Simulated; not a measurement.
The starting structures come from a database of crystals and need not be the phases stable at ambient conditions.

Input:

```xyz
2
Lattice="3.6543 0.0000 0.0000 -1.8271 3.1647 0.0000 1.8271 -1.0549 2.9837" Properties=species:S:1:pos:R:3 pbc="T T T"
Be     0.0000     0.0000     0.0000
Se     0.0000     2.1098     0.7459
```

Space group of this cell: F-43m, zinc blende. The cell is taken as given; by PBEsol its mean pressure is -1.7 GPa.

Method: PBEsol (plane waves, PAW).

The current runs along the normal of the first two printed vectors; no spin-orbit coupling. Scaled by the factor s: both lengths across the current (ions clamped). Meshes 10×10×10 and 12×12 across the current in all rows.

```
s     mean pressure (GPa)  band gap (eV)
----  -------------------  -------------
0.98                  1.5           2.39
1.00                 -1.7           2.51
1.02                 -4.4              ?
```

Take the slope of the band gap against ln s from the two given rows, extrapolate to s = 1.02, and say what the run there gives.

Slope = (2.39 − 2.51) / ln 0.98 = 5.94 eV. The line gives 2.51 + (5.94) × ln 1.02 = 2.63 eV. The run gives 2.55 eV, 0.08 eV under the line, 66 % of the predicted step.
